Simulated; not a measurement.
A periodic model of amorphous Si34N36:

```xyz
70
Lattice="9.4327 0.0000 0.0000 0.0000 9.4327 0.0000 0.0000 0.0000 9.4327" Properties=species:S:1:pos:R:3 pbc="T T T"
Si     7.7248     3.1713     4.4794
Si     3.8197     7.4092     2.6021
Si     4.1605     8.3746     5.8754
Si     5.8361     6.3438     3.9280
Si     0.9171     2.0208     3.6633
Si     0.6114     0.2915     0.4233
Si     2.5469     2.3977     8.5103
Si     9.4128     0.6135     5.6168
Si     5.1002     0.7699     8.0398
Si     3.1375     1.2309     5.8238
Si     5.4335     3.4059     5.1094
Si     8.5300     5.6325     2.7231
Si     7.3664     0.4000     3.4013
Si     0.8809     5.8102     1.0153
Si     2.5156     7.5819     0.8049
Si     1.8269     4.6979     8.1394
Si     0.0044     7.3897     7.7416
Si     1.4339     9.2618     3.1316
Si     7.7949     0.3857     8.8254
Si     4.3100     1.2371     3.4497
Si     8.4505     5.5354     5.7038
Si     6.1805     7.3512     8.0200
Si     4.4418     4.6372     7.8771
Si     6.9428     7.6965     1.4621
Si     3.4049     5.1372     3.4539
Si     2.4425     5.6468     5.4383
Si     9.3003     3.1226     9.3483
Si     7.2584     8.0601     5.2089
Si     6.6936     4.8580     0.3390
Si     2.2222     3.3904     2.2333
Si     5.3366     2.2514     1.4363
Si     7.1146     3.2064     7.4147
Si     1.1053     7.6335     5.7647
Si     3.3785     0.5080     1.0299
N      5.0322     8.5519     7.4078
N      4.2014     2.1951     4.8474
N      8.5250     4.0781     3.3264
N      3.0206     5.0629     6.9200
N      7.9295     8.7429     2.3046
N      1.0251     3.1348     8.0050
N      9.2568     8.8493     8.6026
N      0.9474     4.0133     1.0995
N      5.5155     7.1936     2.4155
N      5.5285     3.7215     6.8606
N      6.7806     1.4247     7.7773
N      3.3506     9.1795     3.0926
N      8.5472     1.5760     4.1806
N      5.8206     3.7595     1.1868
N      2.7989     7.3675     5.6194
N      0.6909     5.9067     5.4904
N      5.9272     1.2713     2.8716
N      3.6155     2.1395     2.0948
N      1.5085     1.6610     5.3204
N      6.7949     8.3614     9.2898
N      3.2851     3.9189     9.0202
N      5.5349     7.5414     5.1474
N      1.1540     8.5589     1.5904
N      5.0285     4.8322     4.1493
N      5.6046     5.8084     8.6144
N      7.7879     6.9943     6.8573
N      8.7743     1.5069     0.4027
N      0.6465     5.9729     8.6207
N      2.0350     1.2248     0.2260
N      8.1168     3.8656     6.0735
N      3.6033     1.5239     7.4434
N      7.6399     6.3970     4.2649
N      7.8546     3.9507     8.7970
N      0.5778     8.6663     4.5323
N      4.8791     0.9921     0.2933
N      7.5620     6.0369     1.3056
```

These are PBE, scalar-relativistic without spin-orbit coupling (plane waves to 420 eV, PAW) values and carry that method's errors. The usual formal charges leave 28 electrons over, so the level spacing at the Fermi energy parts defect or band states and needn't be the band gap.

It comes from a melt-quench run on a machine-learned potential (CHGNet), relaxed afterwards by DFT. N atoms were pushed apart under 1.9 Å during the dynamics, to hinder bonds among them. It is the lowest in DFT energy of 2 quenches. It is a model cell: composition and starting density were chosen by hand, and all elements were melted together. No dispersion term was used. A short ab initio anneal came between quench and relaxation. Its density started from a set value of 2.98 and ended at 2.89 g/cm³. The simulated quench (nominally 300 K/ps over its main leg) is rapid and tends to freeze in more defects than a deposited or slowly cooled glass has. A cell of this size samples the disorder only roughly. The volume was free in the relaxation, at fixed shape. Stress components on the final sampling reach 5.6 GPa. On a 2×2×2 Γ-centred mesh force components of up to 0.16 eV/Å stay, since the relaxation ran on the zone centre alone.

Cut-offs for bonds: Si-Si 2.60 Å, Si-N 2.28 Å, N-N 1.70 Å. Two cations that share two anions don't count as bonded, nor two that share one unless they lie closer than Si-Si 2.38 Å.

Question: Give the coordination numbers, mean bond lengths and angles.

Answer: 
```
Quantity                                                                                                                   Result
---------------------------------  ----------------------------------------------------------------------------------------------
Mean coordination of Si by anions  3.24 (2 with 1, 4 with 2, 12 with 3, 16 with 4); 26 close contacts or bonds to cations besides
Mean coordination of N                                                                       3.06 (3 with 2, 28 with 3, 5 with 4)
Mean Si-N bond                                                                              1.788 Å (spread 0.086 Å, 110 counted)
Mean Si-Si bond                                                                              2.400 Å (spread 0.099 Å, 13 counted)
Bond angle at Si                                                                                        mean 108.3°, spread 15.2°
Bond angle at N                                                                                         mean 114.9°, spread 16.8°
```

Question: Which atoms depart from the most common coordination of their element?

Answer: Si8 has 3 (N68 1.85 Å, N53 1.88 Å, N47 1.93 Å); Si34 has 5 (N63 1.72 Å, N69 1.74 Å, N52 1.96 Å, N46 2.20 Å, Si15 2.52 Å); N37 has 2 (Si12 1.67 Å, Si1 1.67 Å); N39 has 2 (Si13 1.65 Å, Si24 1.67 Å); N46 has 4 (Si20 1.81 Å, Si2 1.90 Å, Si18 1.92 Å, Si34 2.20 Å); N47 has 4 (Si1 1.82 Å, Si13 1.84 Å, Si5 1.93 Å, Si8 1.93 Å); N48 has 2 (Si31 1.60 Å, Si29 1.64 Å); N52 has 4 (Si20 1.77 Å, Si31 1.85 Å, Si30 1.88 Å, Si34 1.96 Å); N60 has 4 (Si17 1.91 Å, Si21 1.97 Å, Si22 2.02 Å, Si28 2.03 Å); N66 has 4 (Si4 1.84 Å, Si21 1.86 Å, Si12 1.94 Å, Si28 1.95 Å).
